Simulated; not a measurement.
```
CELL_PARAMETERS angstrom
     -6.56386     6.56522     6.56522
      6.56386    -6.56454     6.56454
      6.56386     6.56454    -6.56454
ATOMIC_POSITIONS crystal
  Cd 0.99906 0.24834 0.74910
  Cd 0.01266 0.51096 0.51177
  Cd 0.01266 0.76177 0.26096
  Cd 0.25000 0.98872 0.73872
  Cd 0.99906 0.99910 0.99834
  Cd 0.25000 0.23708 0.50100
  Cd 0.25000 0.49974 0.24974
  Cd 0.48734 0.74829 0.74910
  Cd 0.25000 0.75100 0.98708
  Cd 0.48734 0.99910 0.49829
  Cd 0.50094 0.25003 0.24927
  Cd 0.75000 0.50180 0.75180
  Cd 0.50094 0.49927 0.00003
  Cd 0.74808 0.75073 0.50073
  Cd 0.75000 0.00180 0.25180
  Cd 0.75192 0.25265 0.00265
  Te 0.25000 0.50215 0.99838
  Se 0.25000 0.75217 0.74822
  Se 0.25000 0.99822 0.50217
  Te 0.49614 0.24457 0.99457
  Te 0.25000 0.24838 0.25215
  Te 0.49627 0.49836 0.74770
  Te 0.49689 0.75201 0.50201
  Te 0.74636 0.99789 0.99794
  Te 0.49627 0.99770 0.24836
  Te 0.74636 0.24794 0.74789
  Te 0.75364 0.50153 0.50158
  Te 0.00373 0.75144 0.00210
  Te 0.75364 0.75158 0.25153
  Te 0.00386 0.99843 0.74843
  Te 0.00373 0.25210 0.50144
  Te 0.00311 0.50512 0.25512
```

The mixing enthalpy is taken against the end members in the zinc blende type (which need not be the stable form of CdSe), relaxed in the same cell and mesh.

Level of theory: PBE (plane waves to 420 eV, PAW). No spin–orbit coupling; with elements this heavy it can move edges by tenths of an eV. Its k-point mesh 3×3×3, Fermi–Dirac width 0.01 eV.

Give the composition and order of this alloy cell, and its volume, bond lengths, mixing enthalpy and gap.

A 32-atom cell of Cd(Se,Te) started in the zinc blende structure, site fractions Se 0.125, Te 0.875, short-range order -0.05 among the nearest mixed sites (0 is random, a negative value favours unlike neighbours), space group Fmm2 at the end, an ordered arrangement that its symmetry holds.
* **volume per atom**: 35.36 Å³
* **Cd–Te bonds**: 2.862 Å on average, from 2.848 to 2.875 (56)
* **Cd–Se bonds**: 2.717 Å on average, from 2.710 to 2.727 (8)
* **mixing enthalpy per site of the mixed sublattice**: 8 meV
* **departure of the mean lattice parameter from Vegard's line**: under 0.15 %, inside the noise of the relaxations
* **PBE gap over the mesh and listed points off it**: 0.52 eV
